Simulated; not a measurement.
A periodic model of amorphous Si₂₄O₄₈Co:

```
CoO48Si24
1.0
    9.81579     0.49324    -0.07183
    0.49324    10.16640     0.06726
   -0.07183     0.06726    11.42096
Si O Co
24 48 1
Direct
  0.39170   0.28521   0.07921
  0.96581   0.78295   0.66554
  0.44788   0.02351   0.21766
  0.02631   0.59461   0.09560
  0.83787   0.24195   0.18400
  0.76427   0.96639   0.25521
  0.24950   0.05274   0.43741
  0.55737   0.37627   0.48906
  0.64725   0.36740   0.97736
  0.39187   0.45528   0.29560
  0.56940   0.67451   0.98033
  0.76097   0.68940   0.20276
  0.81937   0.99275   0.80273
  0.96738   0.99410   0.46219
  0.98492   0.46891   0.61515
  0.42065   0.83559   0.58893
  0.55058   0.90925   0.82113
  0.34165   0.87027   0.99995
  0.55553   0.64930   0.40468
  0.84564   0.27674   0.46325
  0.08028   0.29828   0.02862
  0.04456   0.82760   0.91497
  0.26415   0.35044   0.50278
  0.89318   0.26861   0.81390
  0.50985   0.78479   0.47258
  0.99538   0.70643   0.99212
  0.49791   0.30860   0.97416
  0.35269   0.72142   0.65608
  0.15727   0.43528   0.59787
  0.99489   0.24865   0.13988
  0.92028   0.94638   0.91387
  0.63933   0.70099   0.10580
  0.07163   0.78004   0.77860
  0.37348   0.92779   0.12925
  0.83018   0.82870   0.19999
  0.40452   0.71456   0.99517
  0.93140   0.14301   0.51518
  0.17852   0.88088   0.97519
  0.69405   0.28116   0.52389
  0.46682   0.16371   0.15509
  0.66056   0.01835   0.84149
  0.69495   0.66102   0.32997
  0.62007   0.76694   0.87490
  0.83088   0.28364   0.32121
  0.82626   0.87023   0.70905
  0.51877   0.35416   0.35043
  0.72717   0.33648   0.10374
  0.94767   0.62845   0.62830
  0.06597   0.45846   0.02391
  0.30974   0.95685   0.54276
  0.41445   0.95361   0.89844
  0.80157   0.08963   0.17430
  0.83163   0.97007   0.38601
  0.00805   0.86998   0.55276
  0.59922   0.96125   0.26149
  0.43327   0.60586   0.31494
  0.58804   0.53018   0.50319
  0.35458   0.05424   0.33089
  0.88527   0.57717   0.17016
  0.01786   0.24283   0.90878
  0.61228   0.52300   0.94893
  0.93503   0.38579   0.72593
  0.21875   0.20341   0.48891
  0.41940   0.34520   0.56238
  0.74698   0.31262   0.87350
  0.24269   0.24651   0.03490
  0.91929   0.40950   0.49812
  0.25748   0.42825   0.37546
  0.36837   0.41949   0.15938
  0.10575   0.00567   0.38616
  0.51997   0.90435   0.68186
  0.87271   0.12900   0.75018
  0.26878   0.57607   0.64084
```

Methods: PBE, scalar-relativistic without spin-orbit coupling; r2SCAN, scalar-relativistic without spin-orbit coupling; HSE06, scalar-relativistic without spin-orbit coupling. Neutral PBE cell, which sets geometry, pressure and energy: sampling: a 2×2×2 Γ-centred mesh; Fermi-Dirac width 0.01 eV; collinear spin, started from moments on atoms; no Hubbard U, moments started parallel, and no other order was tried. In the spin-polarised cell the level spacing at the Fermi energy can part levels of unlike spin. Exact exchange is cut at the faces of this 10 Å cell, which leaves hybrid gaps a finite-size error.

The cell was made by melting and quenching with the CHGNet potential and then relaxed with DFT. O atoms were pushed apart under 1.9 Å during the dynamics, to hinder bonds among them. The hot cell started wider than the set density and was brought back towards it in steps. It is the lowest in DFT energy of 2 quenches. It is a model cell: composition and starting density were chosen by hand, and all elements were melted together. No dispersion term was used. Its density started from a set value of 2.27 and ended at 2.19 g/cm³. Cooling (nominally 480 K/ps over its main leg) ran many orders faster than in experiment, which tends to leave more defects and strain. Values belong to this one cell and scatter from quench to quench. Volume and shape were free in the relaxation.

### Question
Give the pressure and the spacing of the highest filled and lowest empty levels.

### Answer

| Quantity | Value |
|---|---|
| Pressure on a 2×2×2 Γ-centred mesh | 0.1 kbar |
| Largest force and stress component on that mesh (the relaxation ran on the zone centre alone) | 0.03 eV/Å and 0.1 GPa |
| Level spacing at the Fermi energy on a 2×2×2 Γ-centred mesh (PBE) | 0.65 eV |
| Level spacing at the Fermi energy at the zone centre (PBE) | 0.68 eV |
| Level spacing at the Fermi energy at the zone centre (r2SCAN, which ended in another spin state: net moment 1.00 μB, with the small moment on Si4 opposed to the net moment) | 1.36 eV |
| Level spacing at the Fermi energy at the zone centre (HSE06) | 2.01 eV |
| Distance between the nearest levels spread over more than a fifth of the atoms or a third of the atoms of their main element (six at least) (PBE, zone centre) | 5.43 eV |
| Net moment (PBE and HSE06) | 3.00 μB |

### Question
At PBE and the zone centre, how localised are the states just below and above the Fermi level (participation number: the atoms over which a state spreads)?

### Answer
The highest filled state is spread over 1.2 atoms' worth, largest on Co73, with weights by element (charge in smoothed Voronoi cells) Co 0.90, O 0.09, Si 0.01. The lowest empty state is spread over 3.0 atoms' worth, largest on Si4, with weights by element (charge in smoothed Voronoi cells) Si 0.60, O 0.38, Co 0.01.

At PBE the levels at both edges of the gap are localised (band-tail or defect states), and the nearest spread-out levels lie 5.4 eV apart at the zone centre.

Cut-offs for bonds: Si-Si 2.60 Å, Si-O 1.90 Å, Si-Co 2.61 Å, O-O 1.58 Å, O-Co 2.30 Å, Co-Co 2.77 Å. Two cations that share two anions don't count as bonded, nor two that share one unless they lie closer than Si-Si 2.38 Å, Si-Co 2.54 Å, Co-Co 2.70 Å.

Added carriers, by the program with PBE, scalar-relativistic without spin-orbit coupling on the zone centre alone. Charged cells keep the cell fixed and stand in a uniform background, with no image correction, at a width of 0.01 eV; where the count is odd the moment is locked at 1 μB, unless the neutral cell bore moments. Each starts from the undistorted neutral geometry alone. PBE's self-interaction favours spread-out carriers, so it can miss traps that a hybrid finds.

### Question
What happens at PBE when the cell takes an extra electron and the atoms relax?

### Answer
Relaxation lowers the charged cell by 0.78 eV. The largest moves are Si4 0.32 Å, Si22 0.08 Å, Si12 0.07 Å, O26 0.06 Å. The neutral cell had unpaired spins already, so no single level is told as the carrier's. No bond crosses its cut-off with a change of over 0.15 Å (metal-metal contacts aside). Made neutral again at that geometry, the cell lies +0.71 eV from the neutral start.

### Question
What happens at PBE when the cell takes a hole and the atoms relax?

### Answer
Relaxation lowers the charged cell by 0.46 eV. The largest moves are Co73 0.52 Å, O64 0.28 Å, O28 0.15 Å, Si4 0.13 Å. The neutral cell had unpaired spins already, so no single level is told as the carrier's. Bonds formed: O64-Co73. Made neutral again at that geometry, the cell lies +0.44 eV from the neutral start.
